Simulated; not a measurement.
Consider LaI₃ (space group Cmcm, No. 63; a = 4.3982 Å, b = 13.8432 Å, c = 9.9885 Å; a cell from a computed database, its experimental status unchecked; layered, stacked along the Cartesian x axis).

It is then changed as follows: a hydrostatic pressure of 4.5 GPa.

Computed with PBE-D3(BJ) (PAW, no spin-orbit coupling).

Base, band edges from the VBM (valence, conduction): T -0.80, 1.94; Z -0.52, 2.16; R -0.80, 2.15; S -0.84, 2.15; Γ 0.00, 2.08; Y -0.27, 1.75; E₀ -0.81, 2.14; A₀ -0.81, 2.14; Σ₀ -0.77, 2.14; C₀ -0.77, 2.14 eV.

Give the band edges at the high-symmetry points of the new zone, measured from its valence-band maximum.


| point | valence edge (eV) | conduction edge (eV) |
|---|---|---|
| Γ | 0.00 | 1.98 |
| Y | -0.56 | 1.22 |
| C₀ | -0.85 | 2.15 |
| Σ₀ | -0.85 | 2.15 |
| Z | -0.42 | 2.13 |
| A₀ | -0.96 | 2.16 |
| E₀ | -0.96 | 2.16 |
| T | -1.00 | 1.60 |
| S | -0.90 | 2.19 |
| R | -0.89 | 2.17 |

The gap is 1.22 eV, indirect, Γ → Y.

Spin-orbit coupling, missing from the scalar runs, can matter with I. Load acts through the strain it causes; cell and atoms are relaxed under it. Stability against distortions was not tested.
